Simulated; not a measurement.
Response to strain in Cs2AgBiBr6

Consider Cs$_{2}$AgBiBr$_{6}$ (space group Fm-3m, No. 225).

```
CELL_PARAMETERS angstrom
      0.00000     5.59369     5.59369
      5.59369     0.00000     5.59369
      5.59369     5.59369     0.00000
ATOMIC_POSITIONS crystal
  Bi 0.00000 0.00000 0.00000
  Ag 0.50000 0.50000 0.50000
  Cs 0.25000 0.25000 0.25000
  Cs 0.75000 0.75000 0.75000
  Br 0.25391 0.74609 0.25391
  Br 0.25391 0.74609 0.74609
  Br 0.74609 0.25391 0.74609
  Br 0.74609 0.25391 0.25391
  Br 0.25391 0.25391 0.74609
  Br 0.74609 0.74609 0.25391
```

Cartesian axes are those of the cell as printed.

Strains are applied to the cell and any free atomic positions relax; under biaxial strain the out-of-plane vector relaxes too.

Method: PBEsol/PAW, no spin-orbit coupling.

Notes on the quantities. in-plane stress: mean in-plane stress (compression positive).

```tsv
case	out-of-plane strain	smallest direct gap	in-plane stress	band gap
base	–	2.23 eV	–	1.10 eV
biaxial strain +0.63 %, plane normal [111], relaxed out of plane	-0.78 %	2.20 eV	-0.2 GPa	1.09 eV
biaxial strain +1.25 %, plane normal [111], relaxed out of plane	-1.50 %	2.18 eV	-0.4 GPa	?
biaxial strain +1.88 %, plane normal [111], relaxed out of plane	-2.22 %	2.15 eV	-0.6 GPa	1.07 eV
biaxial strain +2.50 %, plane normal [111], relaxed out of plane	-2.92 %	?	-0.7 GPa	1.06 eV
```

Problem. Fill in the withheld entries from the trend.

Solution. 
- biaxial strain +1.25 %, plane normal [111], relaxed out of plane, band gap: 1.08 eV
- biaxial strain +2.50 %, plane normal [111], relaxed out of plane, smallest direct gap: 2.12 eV

Spin-orbit coupling, missing from the scalar runs, can matter with Bi. Gaps are read on the SCF mesh and a high-symmetry path. Whether these cells are dynamically stable was not tested.
